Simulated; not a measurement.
# SiO₂ (Fd-3m): band-edge transport data

Here is the system:

```xyz
6
Lattice="0.0000 3.7304 3.7304 3.7304 0.0000 3.7304 3.7304 3.7304 0.0000" Properties=species:S:1:pos:R:3 pbc="T T T"
Si     1.8652     1.8652     1.8652
Si     0.0000     0.0000     0.0000
O      2.7978     2.7978     0.9326
O      2.7978     0.9326     2.7978
O      0.9326     0.9326     0.9326
O      0.9326     2.7978     2.7978
```

Level of theory: PBE, rigid bands (plane waves, PAW, scalar-relativistic). Condition of this run: functional PBE, cell relaxed with it. How the cell was made: cell and atoms relaxed with PBE.

```json
{
  "band_gap": "5.37 eV",
  "electron conductivity mass (300 K, dilute)": "0.59 mₑ",
  "hole conductivity mass (300 K, dilute)": "1.85 mₑ",
  "effective density of states N_c (300 K)": "1.1e19 cm⁻³",
  "effective density of states N_v (300 K)": "9.5e20 cm⁻³",
  "density_of_states_mass_electrons": "0.59 mₑ",
  "density_of_states_mass_holes": "11.3 mₑ",
  "Seebeck coefficient, n-type 1e19 cm⁻³, 300 K": "-232 μV/K",
  "best n-type power factor at 300 K for τ = 10 fs (best axis; densities from 1e16 to 1e21 cm⁻³ tried, whether or not they can be reached)": "3.2 μW/(cm·K²) at 3e19 cm⁻³",
  "Seebeck coefficient, p-type 1e19 cm⁻³, 300 K": "564 μV/K"
}
```

Rigid bands; masses and Seebeck coefficients take one relaxation time τ for all states and one kind of carrier; polarons and phonon drag are left out. Spin-orbit coupling is left out; where it splits the top of the valence band, N_v and the p-type Seebeck coefficient come out somewhat high without it.

SiO2 (Fd-3m) is not the form stable at room temperature and pressure; it is a metastable, high-pressure, high- or low-temperature or hypothetical form.
